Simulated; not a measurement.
Several settings converged on MoSi2 (I4mm, 3 atoms in the cell)

```
CELL_PARAMETERS angstrom
     -1.59698     1.59698     3.90537
      1.59698    -1.59698     3.90537
      1.59698     1.59698    -3.90537
ATOMIC_POSITIONS crystal
  Si 0.67140 0.67140 0.00000
  Si 0.33500 0.33500 0.00000
  Mo 0.00000 0.00000 0.00000
```

Base method: PBE (plane waves, PAW).

Base settings: basis.ecutwfc = 420 eV; kpoints.mp_grid.grid = 14 14 14; hamiltonian.xc = pbe; hamiltonian.pseudopotentials = {kind: paw} (the program's default PAW files); scf.occupations.method = gaussian; scf.occupations.width = 0.1 eV.

The count of work is k-points × plane waves × bands × iterations; it is no time. 

**The width of Fermi-Dirac smearing**

In this ladder: kpoints.mp_grid.grid = 23 23 23; scf.occupations.method = fermi_dirac.

Narrow widths need finer meshes than wide ones, so the last steps can hold mesh noise.

Only quantities that move along the ladder and can be compared are tabulated; pressure and forces are left out, as mesh noise rules them at narrow widths.

| scf.occupations.width | free energy less the last step's (meV/atom) | energy extrapolated to zero width less the last step's (meV/atom) |
|---|---|---|
| 1 eV | -597.41 | 163.60 |
| 0.5 eV | -92.75 | 34.39 |
| 0.3 eV | -23.24 | 7.32 |
| 0.2 eV | -7.94 | 2.19 |
| 0.1 eV | -1.21 | 0.15 |
| 0.05 eV | 0.00 | 0.00 |

Widest scf.occupations.width that holds the energy extrapolated to zero width within 2 meV/atom of the last step, with all finer ones: 0.1 eV; the step before is off by 2.2 meV/atom.

Widest scf.occupations.width that holds the free energy within 5 meV/atom of the last step, with all finer ones: 0.1 eV; the step before is off by 7.9 meV/atom.

**The width of Methfessel-Paxton smearing**

In this ladder: kpoints.mp_grid.grid = 23 23 23; scf.occupations.method = methfessel_paxton.

Narrow widths need finer meshes than wide ones, so the last steps can hold mesh noise.

Only quantities that move along the ladder and can be compared are tabulated; pressure and forces are left out, as mesh noise rules them at narrow widths.

```csv
scf.occupations.width,free energy less the last step's (meV/atom)
1 eV,13.70
0.5 eV,1.92
0.3 eV,0.21
0.2 eV,-0.03
0.1 eV,-0.01
0.05 eV,0.00
```

Widest scf.occupations.width that holds the free energy within 1 meV/atom of the last step, with all finer ones: 0.3 eV; the step before is off by 1.9 meV/atom.

**The mesh under tetrahedron occupations**

In this ladder: scf.occupations.method = tetrahedron; scf.occupations.width = default.

Only quantities that move along the ladder and can be compared are tabulated.

| kpoints.mp_grid.grid | largest difference of a force vector from the last step's (eV/Å) | count of work / last |
|---|---|---|
| 6 6 6 | 0.047 | 0.011 |
| 7 7 7 | 0.042 | 0.014 |
| 9 9 9 | 0.035 | 0.026 |
| 11 11 11 | 0.021 | 0.044 |
| 14 14 14 | 0.011 | 0.086 |
| 17 17 17 | 0.007 | 0.14 |
| 22 22 22 | 0.003 | 0.29 |
| 27 27 27 | 0.002 | 0.52 |
| 34 34 34 | 0.000 | 1.0 |

Coarsest kpoints.mp_grid.grid that holds the forces within 0.01 eV/Å of the last step, with all finer ones: 17 17 17, at 0.14 of the last step's count of work; the step before is off by 0.011 eV/Å.

On the base run: the starting cell has typed, rounded lattice constants, without a prior relaxation at this level. Its lattice was rescaled by up to half a per cent. One atom was moved a little off its site on purpose. Spin polarisation is off. In the base run, with a pressure of about 5 GPa the cell is away from its equilibrium volume at this level. The program's pressure includes its estimate of the finite-basis (Pulay) stress.

Left out of this page: 4 runs of the series outside the window shown, repeating another row's setting, or not comparable.

Keys are those of the program.
